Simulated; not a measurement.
Take a 32-atom supercell of BeO in the wurtzite structure (space group P6_3mc, No. 186; a = 2.6928 Å, c = 4.3729 Å) at its relaxed geometry as the base.

Calculations: DFT with PBEsol, PAW potentials and a 420 eV plane-wave cutoff, no SOC.

Base values:

```
Property               Result
--------------------  -------
Gap of the supercell  7.51 eV
Pressure              0.0 GPa
```

It is then changed as follows: a neutral V on a Be site, atoms relaxed at fixed cell, starting from a slightly rattled geometry.

**Question.** Predict the new largest displacement of a host atom from its site in the perfect cell, gap of the supercell, pressure and total moment of the cell.

**Answer.** The largest displacement of a host atom from its site in the perfect cell amounts to 0.45 Å; the gap of the supercell decreases by 7.27 eV (7.51 eV → 0.24 eV); the pressure goes from zero to 11.1 GPa; the total moment of the cell amounts to 3.0 μB.

The magnetic state is the one reached from the starting moments; the real material's order can differ, and small cells can't hold many antiferromagnetic ones. In so small a cell the defect repeats every few ångströms: this is an ordered compound, not a dilute defect. The defect cell is spin-polarised and ends with 3.0 μB.
